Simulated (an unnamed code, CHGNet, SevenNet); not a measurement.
ZrO2 (P4₂/nmc, No. 137; high-temperature phase): properties by level of theory

| level (code) | equilibrium lattice constant a (Å) | c axis length (Å) |
|---|---|---|
| CHGNet 0.3.0 (CHGNet) | 3.645 | 5.286 |
| SevenNet-l3i5 (SevenNet) | 3.644 | 5.306 |
| PBE (unnamed code) | 3.621 | 5.284 |
| r²SCAN (unnamed code) | 3.601 | 5.229 |

The unnamed code's density-functional and Hartree–Fock values are scalar-relativistic unless marked +SOC, with PAW data made under PBE.

The unnamed code is a first-principles code.
